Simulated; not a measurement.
Base system: Fe$_{2}$B (space group I4/mcm, No. 140; ferromagnetic).

```
CELL_PARAMETERS angstrom
     -2.49166     2.49166     2.07779
      2.49166    -2.49166     2.07779
      2.49166     2.49166    -2.07779
ATOMIC_POSITIONS crystal
  Fe 0.66542 0.16542 0.83083
  Fe 0.33458 0.83458 0.16917
  Fe 0.16542 0.33458 0.50000
  Fe 0.83458 0.66542 0.50000
  B  0.25000 0.25000 0.00000
  B  0.75000 0.75000 0.00000
```

Cartesian axes are those of the cell as printed.

Level of theory: DFT with PBEsol, PAW potentials and a 420 eV plane-wave cutoff, spin-orbit coupling left out.

Strains are applied to the cell and any free atomic positions relax; under biaxial strain the out-of-plane vector relaxes too; under stress the whole cell relaxes.

One change was made to it. Results:

```tsv
quantity	base	after
volume per atom	8.60 Å³	8.49 Å³
magnetic state	ferromagnetic	ferromagnetic
energy relative to the base (free energy F)	0 meV/atom	+2.6 meV/atom
```

**Question.** Name the change that was made.
(A) uniaxial stress, 8 GPa compression along z
(B) biaxial strain −4.30 %, plane normal [001], relaxed out of plane
(C) biaxial strain −0.91 %, plane normal [001], relaxed out of plane
(D) isotropic strain −0.25 %

**Answer.** C, biaxial strain −0.91 %, plane normal [001], relaxed out of plane. For comparison, the energy relative to the base in the other runs: isotropic strain −0.25 % gives +0.4 meV/atom; uniaxial stress, 8 GPa compression along z gives +4.4 meV/atom; biaxial strain −4.30 %, plane normal [001], relaxed out of plane gives +62 meV/atom.

The magnetic state is the one reached from the starting moments; the real material's order can differ, and small cells can't hold many antiferromagnetic ones. Without a gap, meshes like the base's 15×15×15 leave anisotropic stresses uncertain by several tenths of a GPa, and small strain energies with them. Beyond what the load breaks, stability against distortions was not tested.
